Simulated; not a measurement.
Data:

```yaml
crystal:
  lattice:
    - [0.04400, 3.06936, 3.06936]
    - [3.06936, 0.04400, 3.06936]
    - [3.06936, 3.06936, 0.04400]
  atoms:
    - { symbol: Cd, position: [0.99854, 0.99854, 0.99854] }
    - { symbol: Se, position: [0.75146, 0.75146, 0.75146] }
```

Level of theory: PBEsol with spin-orbit coupling, rigid bands (plane waves, PAW). Condition of this run: uniaxial stress along [111] of -1 GPa (compression positive) (the target of the relaxation). Geometry: cell and atoms relaxed with PBEsol, then loaded as said.

Problem. What conductivity effective mass do dilute holes have at 300 K, taken from the conductivity averaged over all directions? (Under this stress the mass along [111] differs from that across it.)

Solution. 0.63 mₑ.

Problem. And the band gap?

Solution. 0.31 eV at this level; semilocal functionals usually fall short of the measured gap.

Rigid bands, one relaxation time for all states, no polarons.
